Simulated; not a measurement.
## ZnS (P6_3mc): band-edge transport data

Data:

```xyz
4
Lattice="3.8060 0.0000 0.0000 -1.9030 3.2961 0.0000 0.0000 0.0000 6.2455" Properties=species:S:1:pos:R:3 pbc="T T T"
Zn     0.0000     2.1974     0.0023
Zn     1.9030     1.0987     3.1250
S      0.0000     2.1974     2.3398
S      1.9030     1.0987     5.4625
```

The numbers are results of r2SCAN with spin-orbit coupling, rigid bands (plane waves, PAW), not measurements. Geometry: cell and atoms relaxed with r2SCAN.

- band gap = 2.76 eV
- electron conductivity mass (300 K, dilute) = 0.22 (x), 0.22 (y), 0.187 (z) mₑ
- hole conductivity mass (300 K, dilute) = 1.05 (x), 1.05 (y), 1.53 (z) mₑ
- effective density of states N_c (300 K) = 2.3e18 cm⁻³
- effective density of states N_v (300 K) = 3.6e19 cm⁻³
- density-of-states mass, electrons = 0.20 mₑ
- density-of-states mass, holes = 1.27 mₑ
- Seebeck coefficient, n-type 1e19 cm⁻³, 300 K = -117 μV/K
- Seebeck coefficient, p-type 1e19 cm⁻³, 300 K = 363 μV/K

Rigid bands; masses and Seebeck coefficients take one relaxation time τ for all states and one kind of carrier; polarons and phonon drag are left out.

ZnS (P6_3mc) is not the form stable at room temperature and pressure; it is a metastable, high-pressure, high- or low-temperature or hypothetical form.
